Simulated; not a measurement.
**PBE against r2SCAN: InAs, biaxial strain −0.73 %, plane normal [001], relaxed out of plane**

Consider InAs in the zinc blende structure (space group F-43m, No. 216; a = 6.186 Å). Axes: x, y, z lie along the cube axes.

(Cell as relaxed with PBE.)

Levels (PAW): PBE (420 eV, spin-orbit coupling left out); r2SCAN (500 eV, no SOC).

Each level relaxes its own structure.

```
base                      PBE    r2SCAN
-------------------  --------  --------
volume per atom      29.59 Å³  28.50 Å³
lattice parameter a   6.186 Å   6.109 Å
band gap                 zero   0.08 eV
```

Modification: biaxial strain −0.73 %, plane normal [001], relaxed out of plane (Cartesian); in-plane vectors clamped, the third vector and the atoms free.

```json
[
 {"quantity": "energy relative to the base (free energy F)", "PBE": "+0.7 meV/atom", "r2SCAN": "+0.8 meV/atom"},
 {"quantity": "volume per atom", "PBE": "29.39 Å³", "r2SCAN": "28.31 Å³"}
]
```

PBE's volume per atom lies 1.08 Å³ above r2SCAN's (3.8 %). Neither level is exact; r2SCAN is the comparison here, not a measurement.

The mesh was chosen for an insulator and is coarse for the gapless case. Stability against distortions was not tested. All final runs are without spin polarisation. A zero or small gap of InAs can be the functional's error rather than a property of the material.
